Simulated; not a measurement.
Start from WS₂ in the 2H-MoS2 type structure (space group P6_3/mmc, No. 194; a = 3.1543 Å, c = 12.1409 Å; layered, stacked along the Cartesian z axis). Axes: x lies along a and z along c of the hexagonal cell.

All numbers come from PBE-D3(BJ) (PAW; 420 eV plane waves; no SOC), earlier PAW set.

Strains are applied to the cell and any free atomic positions relax; under stress the whole cell relaxes.

One change was made to it. Results:

```tsv
quantity	base	after
energy relative to the base (free energy F)	0 meV/atom	+4.1 meV/atom
hole mass	0.89 mₑ along c, 0.56 mₑ across (at Γ)	1.0 mₑ along c, 0.55 mₑ across (at Γ)
valence-band top at Γ (three highest levels, from the VBM)	0.00, -1.30, -1.42 eV	0.00, -1.16, -1.46 eV
```

Name the change that was made.
A) tensor shear ε_xz = +0.73 %
B) uniaxial stress, 2 GPa compression along x
C) uniaxial strain ε_xx = +1.05 %
D) isotropic strain +1.04 %

D, isotropic strain +1.04 %. For comparison, the energy relative to the base in the other runs: uniaxial stress, 2 GPa compression along x gives +0.9 meV/atom; uniaxial strain ε_xx = +1.05 % gives +1.5 meV/atom; tensor shear ε_xz = +0.73 % gives +0.2 meV/atom.

With W present, leaving out spin-orbit coupling can change the band edges. The levels and masses belong to the bands next to the band gap. Masses are band curvatures over ±0.01 Å⁻¹ around the edge. Stability under load was not tested beyond the relaxation.
